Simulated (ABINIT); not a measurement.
ABINIT run on Be₃Rh (P6_3/mmc, 8 atoms in the cell): self-consistent single point

Computed with LDA (PW92), norm-conserving pseudopotentials (PseudoDojo nc-sr-04 LDA standard) (plane waves; ABINIT 10.0.3).

Input:

```
# Be3Rh, PseudoDojo nc-sr-04 LDA standard
pp_dirpath "./"
pseudos "Be.upf, Rh.upf"
acell 3*1.0 Angstrom
rprim
         4.7987808538    0.0000002839    0.0000000000
        -2.3993906728    4.1558659846    0.0000000000
         0.0000000000    0.0000000000    3.7355090000
natom 8
ntypat 2
znucl 4 45
typat 1 1 1 1 1 1 2 2
xred
         0.1601550000    0.3203100000    0.2500000000
         0.8398450000    0.6796900000    0.7500000000
         0.8398450000    0.1601550000    0.7500000000
         0.1601550000    0.8398450000    0.2500000000
         0.6796900000    0.8398450000    0.2500000000
         0.3203100000    0.1601550000    0.7500000000
         0.3333333333    0.6666666667    0.7500000000
         0.6666666667    0.3333333333    0.2500000000
ecut 88 Ry
occopt 3
tsmear 0.1 eV
nband 37
kptopt 1
ngkpt 11 11 12
nshiftk 1
shiftk 0 0 0
nstep 50
tolvrs 1.0e-11
prtwf 0
prtden 0
enunit 2
```

Output, abridged:

```
 Symmetries : space group P6_3/m m c (#194); Bravais hP (primitive hexag.)

 -outvars: echo values of preprocessed input variables --------
            acell      1.8897261329E+00  1.8897261329E+00  1.8897261329E+00 Bohr
             ecut      4.40000000E+01 Hartree
           enunit           2
              ixc       -1012
         kptrlatt       11    0    0      0   11    0      0    0   12
          kptrlen      8.47090677E+01
            natom           8
            nband          37
            ngfft          60      60      45
             nkpt         112
            nstep          50
             nsym          24
           ntypat           2
           occopt           3
            rprim      4.7987808538E+00  2.8390000000E-07  0.0000000000E+00
                      -2.3993906728E+00  4.1558659846E+00  0.0000000000E+00
                       0.0000000000E+00  0.0000000000E+00  3.7355090000E+00
          spgroup         194
           tolvrs      1.00000000E-11
           tsmear      3.67493254E-03 Hartree
            typat      1  1  1  1  1  1  2  2
             xred      1.6015500000E-01  3.2031000000E-01  2.5000000000E-01
                       8.3984500000E-01  6.7969000000E-01  7.5000000000E-01
                       8.3984500000E-01  1.6015500000E-01  7.5000000000E-01
                       1.6015500000E-01  8.3984500000E-01  2.5000000000E-01
                       6.7969000000E-01  8.3984500000E-01  2.5000000000E-01
                       3.2031000000E-01  1.6015500000E-01  7.5000000000E-01
                       3.3333333333E-01  6.6666666667E-01  7.5000000000E-01
                       6.6666666667E-01  3.3333333333E-01  2.5000000000E-01
            znucl        4.00000   45.00000

== DATASET  1 ==================================================================

 Real(R)+Recip(G) space primitive vectors, cartesian coordinates (Bohr,Bohr^-1):
 R(1)=  9.0683816  0.0000005  0.0000000  G(1)=  0.1102733  0.0636663  0.0000000
 R(2)= -4.5341913  7.8534486  0.0000000  G(2)= -0.0000000  0.1273326  0.0000000
 R(3)=  0.0000000  0.0000000  7.0590890  G(3)=  0.0000000  0.0000000  0.1416613
 Unit cell volume ucvol=  5.0273470E+02 bohr^3
 Angles (23,13,12)=  9.00000000E+01  9.00000000E+01  1.20000000E+02 degrees

 getcut: wavevector=  0.0000  0.0000  0.0000  ngfft=  60  60  45
         ecut(hartree)=     44.000   => boxcut(ratio)=   2.08743

12 -1012 1 -1 1358                            pspcod,pspxc,lmax,lloc,mmax
     nproj     2     2     0

12 -1012 2 -1 1530                            pspcod,pspxc,lmax,lloc,mmax
     nproj     2     2     2

   3.45900024E+03                                ecore*ucvol(ha*bohr**3)

_setup2: Arith. and geom. avg. npw (full set) are    7008.414    7008.402

--- !BeginCycle
solver: {iscf: 7, nstep: 50, nline: 4, wfoptalg: 0, }
tolerances: {tolvrs: 1.00E-11, }
...

     iter   Etot(hartree)      deltaE(h)  residm     vres2
 ETOT  1  -316.41446940290    -3.164E+02 2.025E-01 7.043E+03
 ETOT  2  -314.73768396408     1.677E+00 4.115E-02 2.385E+04
 ETOT  3  -317.67042465165    -2.933E+00 1.541E-02 7.726E+02
 ETOT  4  -317.73530529818    -6.488E-02 1.008E-02 1.978E+02
 ETOT  5  -317.75325757843    -1.795E-02 2.041E-03 2.346E+01
 ETOT  6  -317.75601291718    -2.755E-03 2.478E-03 8.803E-02
 ETOT  7  -317.75601811815    -5.201E-06 5.417E-04 7.376E-03
 ETOT  8  -317.75601913807    -1.020E-06 1.108E-03 2.198E-04
 ETOT  9  -317.75601915028    -1.221E-08 3.788E-04 3.563E-05
 ETOT 10  -317.75601915399    -3.712E-09 9.640E-04 2.042E-08
 ETOT 11  -317.75601915400    -1.296E-11 2.009E-04 1.593E-10
 ETOT 12  -317.75601915400     1.876E-12 7.090E-04 7.262E-12

 At SCF step   12       vres2   =  7.26E-12 < tolvrs=  1.00E-11 =>converged.

 Cartesian components of stress tensor (hartree/bohr^3)
  sigma(1 1)=  2.12238738E-04  sigma(3 2)=  0.00000000E+00
  sigma(2 2)=  2.12238739E-04  sigma(3 1)=  0.00000000E+00
  sigma(3 3)=  2.08266373E-04  sigma(2 1)=  1.18337557E-13

 ----iterations are completed or convergence reached----

 reduced coordinates (array xred) for    8 atoms
       0.160155000000      0.320310000000      0.250000000000
       0.839845000000      0.679690000000      0.750000000000
       0.839845000000      0.160155000000      0.750000000000
       0.160155000000      0.839845000000      0.250000000000
       0.679690000000      0.839845000000      0.250000000000
       0.320310000000      0.160155000000      0.750000000000
       0.333333333333      0.666666666667      0.750000000000
       0.666666666667      0.333333333333      0.250000000000
 cartesian forces (eV/Angstrom) at end:
    1     -0.00000000523379     0.08846712657677     0.00000000000000
    2      0.00000000523379    -0.08846712657677    -0.00000000000000
    3     -0.07661478163155     0.04423355875514     0.00000000000000
    4      0.07661478163155    -0.04423355875514    -0.00000000000000
    5     -0.07661477639776    -0.04423356782164     0.00000000000000
    6      0.07661477639776     0.04423356782164    -0.00000000000000
    7      0.00000000000000     0.00000000000000     0.00000000000000
    8     -0.00000000000000     0.00000000000000    -0.00000000000000
 frms,max,avg= 4.4233563E-02 8.8467127E-02   0.000E+00  0.000E+00  0.000E+00 e/A
 length scales=  1.889726132886  1.889726132886  1.889726132886 bohr
              =  1.000000000000  1.000000000000  1.000000000000 angstroms
 Fermi (or HOMO) energy (hartree) =   0.37963   Average Vxc (hartree)=  -0.46114
 Eigenvalues (hartree) for nkpt= 112  k points:
 kpt#   1, nband= 37, wtk=  0.00069, kpt=  0.0000  0.0000  0.0000 (reduced coord)
  -3.22630   -3.22595   -3.22595   -3.22582   -3.22571   -3.22571   -2.50460   -2.50439
  -1.33065   -1.33065   -1.32934   -1.32934   -1.32642   -1.32524    0.01235    0.17429
   0.18746    0.19918    0.19918    0.23185    0.23185    0.24816    0.24816    0.27948
   0.28033    0.28033    0.33029    0.33029    0.33934    0.38154    0.42366    0.42366
   0.56372    0.56372    0.58898    0.63646    0.63646
      occupation numbers for kpt#   1
   2.00000    2.00000    2.00000    2.00000    2.00000    2.00000    2.00000    2.00000
   2.00000    2.00000    2.00000    2.00000    2.00000    2.00000    2.00000    2.00000
   2.00000    2.00000    2.00000    2.00000    2.00000    2.00000    2.00000    2.00000
   2.00000    2.00000    2.00000    2.00000    1.99997    0.74581    0.00001    0.00001
   0.00000    0.00000    0.00000    0.00000    0.00000
 prteigrs : prtvol=0 or 1, do not print more k-points.

 Fermi (or HOMO) energy (eV) =  10.33039   Average Vxc (eV)= -12.54834
 Eigenvalues (   eV  ) for nkpt= 112  k points:
 kpt#   1, nband= 37, wtk=  0.00069, kpt=  0.0000  0.0000  0.0000 (reduced coord)
 -87.79215  -87.78250  -87.78250  -87.77900  -87.77609  -87.77609  -68.15369  -68.14798
 -36.20886  -36.20886  -36.17314  -36.17314  -36.09375  -36.06175    0.33606    4.74269
   5.10093    5.42008    5.42008    6.30909    6.30909    6.75287    6.75287    7.60501
   7.62815    7.62815    8.98757    8.98757    9.23381   10.38236   11.52828   11.52828
  15.33956   15.33956   16.02699   17.31903   17.31908
 prteigrs : prtvol=0 or 1, do not print more k-points.

--- !EnergyTerms
comment             : Components of total free energy in Hartree
kinetic             :  1.29445515043320E+02
hartree             :  6.71896009054482E+01
xc                  : -5.18037741030847E+01
Ewald energy        : -1.97936999259187E+02
psp_core            :  6.88036901149263E+00
local_psp           : -2.35382961012294E+02
non_local_psp       : -3.61449597012762E+01
internal            : -3.17753209115581E+02
'-kT*entropy'       : -2.81003842022076E-03
total_energy        : -3.17756019154001E+02
total_energy_eV     : -8.64658101102505E+03
band_energy         : -5.76207667818713E+01
...

-Cartesian components of stress tensor (GPa)         [Pressure= -6.2053E+00 GPa]
- sigma(1 1)=  6.24427821E+00  sigma(3 2)=  0.00000000E+00
- sigma(2 2)=  6.24427822E+00  sigma(3 1)=  0.00000000E+00
- sigma(3 3)=  6.12740721E+00  sigma(2 1)=  3.48161054E-09

 Calculation completed.
```

The run converged in 12 iterations.

The starting cell comes from a database of computed structures (which also holds hypothetical and non-ambient phases and stackings), without a prior relaxation at this level. Its lattice was rescaled by a random factor within 2.5 % of one. Spin polarisation is off. With a pressure of about -6 GPa the cell is away from its equilibrium volume at this level.

Cost on one core of a shared machine: roughly 10 min.
